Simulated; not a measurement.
Cell and atoms of liquid or glassy (it is in mid-quench) Si33N40: The frame is taken from the quench, at a set temperature of 2392 K (mean kinetic temperature of the ramp that ends there 2499 K), run with the CHGNet potential and a short-range wall. N atoms were pushed apart under 1.9 Å during the dynamics, to hinder bonds among them. The volume is set by the preparation, not predicted. It is a model cell: composition and starting density were chosen by hand, and all elements were melted together. Formal charges leave 12 electrons over. Levels lie close to the Fermi energy in this frame, and no moments were tried. The stretch lasted under a few ps.

```
N40Si33
1.0
    9.43830     0.00000     0.00000
    0.00000     9.43830     0.00000
    0.00000     0.00000     9.43830
Si N
33 40
Direct
  0.43544   0.45151   0.35713
  0.15059   0.14382   0.52455
  0.83609   0.86539   0.42208
  0.12236   0.43754   0.37044
  0.12515   0.44284   0.15469
  0.50798   0.98693   0.95237
  0.05800   0.44651   0.81320
  0.76674   0.59898   0.83752
  0.49770   0.91470   0.34647
  0.94891   0.59987   0.44710
  0.33388   0.65565   0.17194
  0.64294   0.90583   0.66397
  0.62437   0.33687   0.81288
  0.33030   0.31100   0.69650
  0.59430   0.48479   0.07948
  0.96344   0.37475   0.60552
  0.15864   0.87119   0.96042
  0.76545   0.22407   0.01802
  0.14004   0.91611   0.29799
  0.87744   0.14310   0.65508
  0.69776   0.53797   0.39545
  0.29146   0.68006   0.57626
  0.47129   0.18774   0.22150
  0.34105   0.24770   0.96148
  0.10395   0.16136   0.16527
  0.88075   0.45968   0.10323
  0.78800   0.04055   0.16064
  0.40971   0.69457   0.91069
  0.85254   0.80826   0.85363
  0.37623   0.99659   0.67585
  0.08325   0.88363   0.63084
  0.81273   0.77987   0.12680
  0.48257   0.54010   0.62060
  0.47755   0.87927   0.52581
  0.24467   0.83680   0.66588
  0.30256   0.99123   0.87295
  0.26320   0.51633   0.25109
  0.79328   0.69979   0.47467
  0.01338   0.83500   0.45170
  0.31021   0.85236   0.30017
  0.91480   0.18052   0.12013
  0.43804   0.13997   0.05500
  0.73052   0.20334   0.77120
  0.92823   0.50820   0.73312
  0.69538   0.54309   0.20054
  0.39058   0.64925   0.72871
  0.84672   0.91710   0.25210
  0.77704   0.97037   0.55088
  0.60163   0.04837   0.23150
  0.12058   0.94653   0.11793
  0.71112   0.76147   0.75283
  0.84188   0.47562   0.47550
  0.54367   0.57264   0.44189
  0.12269   0.08765   0.32717
  0.37201   0.41621   0.57466
  0.13160   0.59782   0.46727
  0.10419   0.31730   0.49428
  0.34038   0.14775   0.58638
  0.22754   0.71541   0.00637
  0.22403   0.33585   0.81626
  0.05361   0.07262   0.66291
  0.63697   0.50809   0.75544
  0.44310   0.30402   0.83201
  0.03780   0.46063   0.98621
  0.52826   0.99649   0.77074
  0.52541   0.36913   0.23334
  0.50852   0.64208   0.05209
  0.75175   0.91837   0.01202
  0.70689   0.39586   0.97115
  0.22380   0.28416   0.12736
  0.83558   0.66129   0.98854
  0.99414   0.82773   0.78770
  0.98903   0.53895   0.26253
```

Level of theory: PBE, scalar-relativistic without spin-orbit coupling (plane waves to 420 eV, PAW). Sampling: the zone centre alone; Fermi-Dirac width 0.1 eV; no spin polarisation. One k-point is coarse where levels lie close to the Fermi energy, as here: forces can move by some tenths of an eV/Å on a denser mesh.

Q: What static pressure (without the ions' kinetic part) does the frame have on this sampling and cutoff?

A: 10.40 GPa

Q: List the forces that the calculation returns.

A: 
```
atom      Fx      Fy     Fz
----  ------  ------  -----
Si1    -2.99   -1.11   2.20
Si2     1.90    0.67  -2.42
Si3     1.14   -0.42   1.78
Si4     0.62    1.29   2.87
Si5     0.57   -1.45  -5.02
Si6    -2.98   -1.28   0.20
Si7     7.18   -3.74   4.68
Si8    -2.14   -3.12  -5.00
Si9    -2.15    0.62   0.37
Si10    1.63    7.74  -1.48
Si11   -0.42    6.31  -1.86
Si12   -1.17   -0.62  -3.29
Si13   -0.30    0.02  -1.02
Si14    2.30   -5.60  -4.48
Si15   -2.97   -1.18   1.50
Si16   -4.11   -1.17  -3.39
Si17    1.83    3.22  -1.82
Si18   -0.11   -0.44  -1.69
Si19   -0.24   -1.99   0.43
Si20   -2.42   -0.32  -0.47
Si21    6.96    2.87  -2.62
Si22   -2.93    2.90  -1.22
Si23    0.86   -0.61   1.87
Si24   -5.31   -0.33  -0.26
Si25   -1.70   -3.31  -0.02
Si26   -1.07    3.16   1.13
Si27   -4.68    3.16  -3.56
Si28   -2.23    2.56  -1.24
Si29   -7.12    3.92   5.41
Si30   -1.97   -3.42   1.00
Si31   -4.09    0.79   0.21
Si32   -2.29    0.13   0.30
Si33    5.02    1.66   2.15
N34     2.82    1.07   1.47
N35     1.00    0.92  -2.41
N36    -1.85    0.03   0.68
N37     3.63   -0.08   1.32
N38    -1.33    0.03  -2.94
N39     3.81    2.09   0.35
N40     2.94   -2.58  -0.90
N41     1.12    0.01  -0.02
N42     2.14   -1.67  -0.94
N43     3.24   -1.62   0.41
N44    -3.35    2.55  -0.86
N45     6.88    2.34   4.66
N46     1.05   -1.16   2.48
N47     2.02   -5.11   2.90
N48    -0.40    3.96   3.24
N49    -0.02   -0.62   2.59
N50    -1.53    1.93  -1.23
N51     0.92   -0.11   1.50
N52    -0.77  -10.16   2.93
N53    -5.69   -0.13   1.94
N54     0.39    1.99   5.20
N55     1.16    1.82  -5.45
N56     0.33   -1.07   2.86
N57    -0.45   -0.79   1.99
N58    -3.24    0.98   0.14
N59     4.45   -3.39   0.51
N60   -10.28    2.86   4.91
N61    -0.82   -0.74  -1.37
N62    -2.77   -1.46  -2.82
N63     7.07    0.31   0.08
N64    -0.97   -0.12   4.70
N65     3.12    0.01  -0.45
N66     0.42   -2.31  -2.79
N67    -2.69   -1.12   0.10
N68     1.63   -0.77  -1.15
N69     0.18   -0.30   0.52
N70     1.60    0.14  -3.54
N71     0.92   -0.30  -0.42
N72     8.71    1.72  -2.14
N73    -0.01   -0.08  -3.28
```
(forces in eV/Å)
